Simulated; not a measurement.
**KCl: response to strain**

Take KCl in the rock salt structure (space group Fm-3m, No. 225; a = 6.3814 Å) as the base. Axes: x, y, z lie along the cube axes.

Strains are applied to the cell and any free atomic positions relax; under biaxial strain the out-of-plane vector relaxes too.

All numbers come from Kohn–Sham DFT with the PBE functional, run with PAW and 420 eV plane waves, scalar-relativistic without spin-orbit coupling.

Candidates:
(a) biaxial strain +3.00 %, plane normal [001], relaxed out of plane
(b) biaxial strain −0.50 %, plane normal [001], relaxed out of plane
(c) biaxial strain −2.00 %, plane normal [001], relaxed out of plane
(d) biaxial strain +0.50 %, plane normal [001], relaxed out of plane

For the base:

```
Item       Result
--------  -------
Band gap  5.05 eV
```

### Question
Order them by band gap, lowest first.

### Answer
(a) biaxial strain +3.00 %, plane normal [001], relaxed out of plane (4.88 eV), (d) biaxial strain +0.50 %, plane normal [001], relaxed out of plane (5.02 eV), (b) biaxial strain −0.50 %, plane normal [001], relaxed out of plane (5.07 eV), (c) biaxial strain −2.00 %, plane normal [001], relaxed out of plane (5.15 eV)

Stability against distortions was not tested.
